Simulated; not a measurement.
ZrSiO₄ (I4₁/amd, No. 141), treated with LDA (PAW).

Run with plane-wave cutoff 520 eV, 8×8×8 k mesh, perturbation theory, scalar-relativistic PAW data made under PBE.

Cell (relaxed at this level):

```cif
data_O8Si2Zr2
_chemical_formula_sum 'Zr2 Si2 O8'
_space_group_name_H-M_alt 'P 1'
_space_group_IT_number 1
_cell_length_a 5.50819
_cell_length_b 5.50819
_cell_length_c 5.50819
_cell_angle_alpha 106.883
_cell_angle_beta 106.883
_cell_angle_gamma 114.783
loop_
_space_group_symop_operation_xyz
  'x, y, z'
loop_
_atom_site_label
_atom_site_type_symbol
_atom_site_fract_x
_atom_site_fract_y
_atom_site_fract_z
_atom_site_occupancy
Zr1 Zr 0.75000 0.25000 0.50000 1
Zr2 Zr 0.00000 0.00000 0.00000 1
Si1 Si 0.25000 0.75000 0.50000 1
Si2 Si 0.50000 0.50000 0.00000 1
O1 O 0.13449 0.31908 0.81541 1
O2 O 0.06908 0.75367 0.68459 1
O3 O 0.50367 0.31908 0.18459 1
O4 O 0.06908 0.38449 0.31541 1
O5 O 0.61551 0.93092 0.68459 1
O6 O 0.68092 0.86551 0.18459 1
O7 O 0.24633 0.93092 0.31541 1
O8 O 0.68092 0.49633 0.81541 1
```

### Question
Give the computed electronic dielectric constant ε∞ (mean over three axes) and dielectric constant ε0 (ions relaxed) (mean over three axes).

### Answer

electronic dielectric constant ε∞ (mean over three axes): 4.16
dielectric constant ε0 (ions relaxed) (mean over three axes): 12.1

It cost about 40 core-minutes (a rough figure) of CPU time.

The program is an electronic-structure code.
